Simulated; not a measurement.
The reference is an 8-atom supercell of BP in the zinc blende structure (space group F-43m, No. 216) at its relaxed geometry.

```
CELL_PARAMETERS angstrom
     -4.52020     0.00000     0.00000
      0.00000     0.00000     4.52020
      0.00000     4.52020     0.00000
ATOMIC_POSITIONS crystal
  P  0.25000 0.75000 0.75000
  P  0.75000 0.75000 0.25000
  P  0.75000 0.25000 0.75000
  P  0.25000 0.25000 0.25000
  B  0.00000 0.00000 0.00000
  B  0.50000 0.00000 0.50000
  B  0.50000 0.50000 0.00000
  B  0.00000 0.50000 0.50000
```

The values are results of PBEsol/PAW, no SOC, earlier PAW set, not measurements.

For the base:

Pressure: 0.0 GPa

Now apply this change: a neutral P interstitial (started at crystal coordinates 0, 0, 0.5, the tetrahedral hole with four P atoms at 1.96 Å), atoms relaxed at fixed cell, starting from a slightly rattled geometry.

**Question.** What does the calculation give for the final site of the added atom after the change?

**Answer.** The final site of the added atom is 3 B at 1.82–2.37 Å and 4 P at 2.03–2.57 Å.

**Question.** How does this affect the pressure?

**Answer.** The pressure goes from zero to 30.8 GPa.

**Question.** Predict the new largest displacement of a host atom from its site in the perfect cell.

**Answer.** The largest displacement of a host atom from its site in the perfect cell comes out as 1.13 Å.

The magnetic state is the one reached from the starting moments; the real material's order can differ, and small cells can't hold many antiferromagnetic ones. The cell is small, so the values are those of an ordered compound at a high defect concentration; dilute-limit values will differ. The mesh was chosen for an insulator and is coarse for the gapless case. Starting moments died away, wholly or in part, for P interstitial (started 1.96 Å from the nearest host atom); another magnetic solution may exist. The defect cell is spin-polarised and ends with 0.0 μB.
